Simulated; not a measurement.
AlP under load (space group F-43m), r2SCAN with spin-orbit coupling, rigid bands. Condition of this run: hydrostatic pressure 2 GPa (the target of the relaxation). Band gap 1.87 eV, N_c = 1.66e19 cm⁻³ and N_v = 5.77e19 cm⁻³ at 300 K, conductivity masses of 0.334 mₑ (electrons) and 0.684 mₑ (holes). Take k_BT = 0.02585 eV.

Task: A film of it is 5 nm thick. Estimate the confinement energies in an infinite well.

Result: ħ²π²/(2m t²) = 0.376 eV·nm²/(m/mₑ × t²) gives 45.0 meV for electrons and 22.0 meV for holes, so the gap would widen to about 1.94 eV. Finite barriers and nonparabolic bands lower this, and with several valleys or bands the heaviest mass along the normal sets the lowest level, not this average.

Task: Find the intrinsic carrier density and the intrinsic Fermi level.

Result: n_i = √(N_c N_v) exp(−E_g/2k_BT) = 3.09e19 × exp(−36.17) = 6.1e3 cm⁻³. The level lies (k_BT/2) ln(N_v/N_c) = 16 meV from mid-gap (positive towards the conduction band). Each 0.1 eV added to the gap lowers n_i by a factor of 6.9.

Task: What thermal injection velocity √(2k_BT/πm) limits a ballistic channel?

Result: 9.31e6 cm/s for electrons and 6.51e6 cm/s for holes, a ratio of √(m_h/m_e) = 1.43, for dilute carriers.

Rigid bands with the computed gap; masses take one relaxation time for all states.
